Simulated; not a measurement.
The starting structures come from a database of crystals and need not be the phases stable at ambient conditions.

Input:

```xyz
2
Lattice="4.0043 0.0000 0.0000 0.0000 4.0043 0.0000 2.0021 2.0021 2.8315" Properties=species:S:1:pos:R:3 pbc="T T T"
Be     0.0000     0.0000     0.0000
Te     2.0021     4.0043     1.4157
```

Space group of this cell: F-43m, zinc blende. The cell is taken as given.

All values below come from r2SCAN (plane waves, PAW).

The current runs along the normal of the first two printed vectors; no spin-orbit coupling. Scaled by the factor s: all lengths (ions clamped). The meshes follow the cell: 12×12×12 and 8×8 across at s = 0.98, 10×10×10 and 8×8 across at s = 1.00, 10×10×10 and 8×8 across at s = 1.02.

```csv
s,mean pressure (GPa),band gap (eV)
0.98,3.8,2.23
1.00,-0.2,2.38
1.02,-3.3,?
```

Take the slope of the band gap against ln s from the two given rows, extrapolate to s = 1.02, and say what the run there gives.

Slope = (2.23 − 2.38) / ln 0.98 = 7.42 eV. The line gives 2.38 + (7.42) × ln 1.02 = 2.53 eV. The run gives 2.52 eV, just under the line.
